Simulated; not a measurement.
A structure of (Si)4/(Ge)12 zinc blende (001) superlattice on Si off equilibrium:

```
CELL_PARAMETERS angstrom
      3.86904     0.00000     0.00000
      0.00000     3.86904     0.00000
      0.00000     0.00000    46.69536
ATOMIC_POSITIONS crystal
  Si 0.00000 0.00000 0.00000
  Si 0.50000 0.00000 0.02927
  Si 0.50000 0.50000 0.05854
  Si 0.00000 0.50000 0.08781
  Si 0.00000 0.00000 0.11709
  Si 0.50000 0.00000 0.14636
  Si 0.50000 0.50000 0.17563
  Si 0.00000 0.50000 0.20490
  Ge 0.00000 0.00000 0.23549
  Ge 0.50000 0.00000 0.26740
  Ge 0.50000 0.50000 0.29931
  Ge 0.00000 0.50000 0.33122
  Ge 0.00000 0.00000 0.36313
  Ge 0.50000 0.00000 0.39504
  Ge 0.50000 0.50000 0.42695
  Ge 0.00000 0.50000 0.45886
  Ge 0.00000 0.00000 0.49077
  Ge 0.50000 0.00000 0.52268
  Ge 0.50000 0.50000 0.55459
  Ge 0.00000 0.50000 0.58650
  Ge 0.00000 0.00000 0.61840
  Ge 0.50000 0.00000 0.65031
  Ge 0.50000 0.50000 0.68222
  Ge 0.00000 0.50000 0.71413
  Ge 0.00000 0.00000 0.74604
  Ge 0.50000 0.00000 0.77795
  Ge 0.50000 0.50000 0.80986
  Ge 0.00000 0.50000 0.84177
  Ge 0.00000 0.00000 0.87368
  Ge 0.50000 0.00000 0.90559
  Ge 0.50000 0.50000 0.93750
  Ge 0.00000 0.50000 0.96941
```

All values below come from PBE (plane waves to 420 eV, PAW). No spin–orbit coupling. Its k-point mesh 8×8×1, Fermi–Dirac width 0.01 eV.

Q: What forces act on the atoms (eV/Å, in the order given), and what is the pressure?

A: 
```
atom     Fx     Fy      Fz
----  -----  -----  ------
Si1   0.000  0.000  -0.008
Si2   0.000  0.000  -0.049
Si3   0.000  0.000   0.008
Si4   0.000  0.000   0.000
Si5   0.000  0.000   0.000
Si6   0.000  0.000  -0.008
Si7   0.000  0.000   0.049
Si8   0.000  0.000   0.008
Ge9   0.000  0.000  -0.056
Ge10  0.000  0.000   0.029
Ge11  0.000  0.000  -0.012
Ge12  0.000  0.000  -0.004
Ge13  0.000  0.000  -0.001
Ge14  0.000  0.000  -0.001
Ge15  0.000  0.000   0.000
Ge16  0.000  0.000   0.000
Ge17  0.000  0.000  -0.001
Ge18  0.000  0.000   0.000
Ge19  0.000  0.000   0.000
Ge20  0.000  0.000   0.001
Ge21  0.000  0.000  -0.001
Ge22  0.000  0.000   0.000
Ge23  0.000  0.000   0.000
Ge24  0.000  0.000   0.001
Ge25  0.000  0.000   0.000
Ge26  0.000  0.000   0.000
Ge27  0.000  0.000   0.001
Ge28  0.000  0.000   0.001
Ge29  0.000  0.000   0.004
Ge30  0.000  0.000   0.012
Ge31  0.000  0.000  -0.029
Ge32  0.000  0.000   0.056
```

Pressure: 3.56 GPa.
